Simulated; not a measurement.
Starting geometry of a relaxation of a model of amorphous Ti$_{20}$O$_{42}$Ru, as a machine-learned potential (CHGNet) left it. It is a model cell: composition and starting density were chosen by hand, and all elements were melted together.

```
CELL_PARAMETERS angstrom
      9.18177     0.00000     0.00000
      0.00000     9.18177     0.00000
      0.00000     0.00000     9.18177
ATOMIC_POSITIONS crystal
  Ti 0.70913 0.31570 0.94214
  Ti 0.50105 0.66991 0.25003
  Ti 0.82456 0.54168 0.16850
  Ti 0.71440 0.13252 0.62074
  Ti 0.54804 0.77537 0.59478
  Ti 0.33739 0.37648 0.10122
  Ti 0.13388 0.15865 0.17111
  Ti 0.67011 0.48474 0.45691
  Ti 0.90374 0.03581 0.93901
  Ti 0.04682 0.71534 0.94780
  Ti 0.99044 0.94238 0.56258
  Ti 0.42778 0.42792 0.73944
  Ti 0.28496 0.92848 0.95967
  Ti 0.08518 0.34623 0.84028
  Ti 0.17926 0.34740 0.46656
  Ti 0.17408 0.70493 0.27233
  Ti 0.35500 0.06689 0.62489
  Ti 0.61388 0.69842 0.93332
  Ti 0.53710 0.07166 0.09467
  Ti 0.18557 0.70513 0.60979
  O  0.47780 0.56959 0.88631
  O  0.51959 0.28377 0.05487
  O  0.00685 0.61130 0.13872
  O  0.86439 0.03851 0.72257
  O  0.63347 0.08316 0.25877
  O  0.53678 0.47731 0.31341
  O  0.67441 0.69503 0.14103
  O  0.16535 0.54426 0.41870
  O  0.69963 0.09054 0.97105
  O  0.90087 0.26295 0.89052
  O  0.35124 0.82864 0.59463
  O  0.74361 0.51678 0.95528
  O  0.28697 0.29041 0.28159
  O  0.37128 0.05288 0.81377
  O  0.21160 0.77935 0.83446
  O  0.88660 0.83334 0.94911
  O  0.03551 0.23755 0.35254
  O  0.15553 0.04514 0.58406
  O  0.04239 0.53336 0.85851
  O  0.62105 0.28743 0.75469
  O  0.83421 0.54925 0.36986
  O  0.32180 0.06868 0.12174
  O  0.07747 0.32775 0.64130
  O  0.61754 0.73569 0.41775
  O  0.35564 0.78856 0.30790
  O  0.48373 0.86266 0.01776
  O  0.16319 0.81783 0.09427
  O  0.56483 0.55569 0.61636
  O  0.56223 0.01088 0.58258
  O  0.08537 0.81292 0.41522
  O  0.93956 0.07183 0.15693
  O  0.28026 0.53942 0.66301
  O  0.79650 0.33810 0.16304
  O  0.30185 0.34672 0.87773
  O  0.32978 0.56734 0.14917
  O  0.36016 0.26864 0.57912
  O  0.83875 0.03128 0.45834
  O  0.12779 0.32280 0.06770
  O  0.72653 0.28492 0.48022
  O  0.00053 0.76748 0.66601
  O  0.65434 0.79032 0.76196
  O  0.10647 0.06271 0.94182
  Ru 0.82501 0.17723 0.30436
```

Calculation: PBE, scalar-relativistic without spin-orbit coupling (plane waves to 420 eV, PAW). Sampling: the zone centre alone; Fermi-Dirac width 0.01 eV; collinear spin, started from moments on atoms; no Hubbard U, moments started parallel, and no other order was tried (at the end a net moment of 2.0 μB). The cell is held.

Cut-offs for bonds: Ti-Ti 3.12 Å, Ti-O 2.44 Å, Ti-Ru 3.17 Å, O-O 1.58 Å, O-Ru 2.33 Å, Ru-Ru 3.21 Å. Two cations that share two anions don't count as bonded, nor two that share one unless they lie closer than Ti-Ti 3.04 Å, Ti-Ru 3.08 Å, Ru-Ru 3.12 Å.

Question: What does the relaxation do?

Answer: The energy falls by 6 meV/atom in 18 steps, and the largest force component goes from 0.50 to 0.018 eV/Å. Self-consistency was reached. Stress components of up to 2.3 GPa stay. Mean coordination at one set of cut-offs (metal atoms count anions alone where O, N, F or Cl are present): Ti 5.35 to 5.35, O 2.69 to 2.69, Ru 6.00 to 6.00.

Question: How do the atoms move (Å, apart from the cell's own change and a common shift)?

Answer: 
```
atom     dx     dy     dz
----  -----  -----  -----
O26   -0.04   0.13  -0.33
Ti2   -0.08   0.27  -0.19
O35    0.13  -0.07   0.28
Ti8   -0.19  -0.12  -0.20
O47   -0.21   0.16   0.11
Ti20  -0.06  -0.10  -0.25
O46    0.00  -0.09   0.22
O44   -0.15   0.11  -0.14
O60    0.20   0.05   0.11
O48   -0.09  -0.07  -0.18
Ti6    0.12   0.10   0.13
O55   -0.12   0.15  -0.06
O45   -0.15   0.07   0.01
O41   -0.15  -0.02   0.01
O59   -0.11  -0.05  -0.08
Ti16  -0.08   0.05  -0.09
O34    0.06  -0.08   0.08
Ti18   0.11  -0.04  -0.06
O61    0.03  -0.09  -0.08
O40    0.10  -0.08   0.00
O58    0.09   0.08   0.04
Ti5   -0.04  -0.10  -0.06
O27    0.10   0.04  -0.06
O33    0.07   0.08   0.04
O31   -0.02  -0.11   0.03
O21    0.10  -0.02  -0.05
Ti13  -0.07   0.05   0.06
Ti17   0.05  -0.04   0.07
O42    0.00   0.02   0.09
O30    0.04  -0.02   0.08
Ti15  -0.04  -0.02   0.07
Ti7    0.05   0.07   0.01
O36    0.04   0.00  -0.07
Ti12  -0.08  -0.01  -0.02
O50   -0.06  -0.03   0.05
Ti14   0.02  -0.01   0.08
O32    0.07  -0.04   0.01
O38    0.07  -0.02  -0.03
O29    0.04  -0.06   0.03
O28   -0.06   0.00   0.04
O56    0.01  -0.04   0.06
Ti1    0.03  -0.02   0.06
O62    0.05   0.04  -0.02
Ti11   0.03   0.03   0.05
O51    0.05   0.03  -0.02
Ti4   -0.02   0.03   0.04
O53    0.00  -0.04   0.04
O22    0.05  -0.01  -0.01
O52   -0.04  -0.03   0.02
O39   -0.03  -0.03   0.02
O43   -0.01  -0.04   0.03
O57    0.04  -0.01  -0.03
Ti3   -0.04   0.02   0.01
O25    0.04  -0.01  -0.02
O54    0.02   0.02   0.03
Ru63   0.03  -0.02  -0.01
Ti19   0.03  -0.02   0.02
O37    0.04   0.00   0.01
Ti10   0.03  -0.02   0.00
Ti9    0.02  -0.01   0.03
O49   -0.01   0.00   0.03
O23   -0.03  -0.02   0.00
O24    0.02   0.00  -0.01
```
